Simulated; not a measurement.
Phonon-limited resistivity of BaAl₄ (I4/mmm) against temperature in μΩ·cm, PBEsol, DFPT electron-phonon coupling, linearised Boltzmann equation, harmonic crystal at a fixed cell. x, y and z are the axes of this cell:
```yaml
crystal:
  lattice:
    - [-2.25747, 2.25747, 5.61935]
    - [2.25747, -2.25747, 5.61935]
    - [2.25747, 2.25747, -5.61935]
  atoms:
    - { symbol: Ba, position: [0.00000, 0.00000, 0.00000] }
    - { symbol: Al, position: [0.25000, 0.75000, 0.50000] }
    - { symbol: Al, position: [0.75000, 0.25000, 0.50000] }
    - { symbol: Al, position: [0.38178, 0.38178, 0.00000] }
    - { symbol: Al, position: [0.61822, 0.61822, 0.00000] }
```

| T | ρ (x, y) | ρ (z) |
|---|---|---|
| 50 K | 1.15 | 2.7 |
| 77 K | (withheld) | 6.7 |
| 100 K | (withheld) | 10.8 |
| 150 K | 7.9 | 20 |
| 200 K | 11.5 | 30 |
| 250 K | 14.9 | 39 |
| 273 K | 16.5 | 43 |
| 300 K | 18.3 | 48 |
| 350 K | 22 | 57 |
| 400 K | 25 | 66 |
| 500 K | 31 | 83 |
| 600 K | 37 | 100 |

Q: Some entries are withheld; supply them.

A: 
- 77 K, ρ (x, y): 2.8
- 100 K, ρ (x, y): 4.4

A metal at this level (no band gap). Only scattering by harmonic phonons is included (no impurities, grain boundaries, electron-electron scattering or thermal expansion). Spin-orbit coupling is left out. Values near or above 100 μΩ·cm, or paths under about 2 nm, lie near resistivity saturation, where the Boltzmann equation overshoots. The run warned that the eigensolver left some states short of its tolerance. Halving the electron mesh (20x20x20) moves the resistivity by up to 13 %. Smearing 0.20 eV; phonons on a 4x4x4 q mesh, which this run doesn't test and which matters most at low temperature.

Computed structure with no diffraction record at hand here (it may be known, metastable or hypothetical): BaAl4 (I4/mmm).
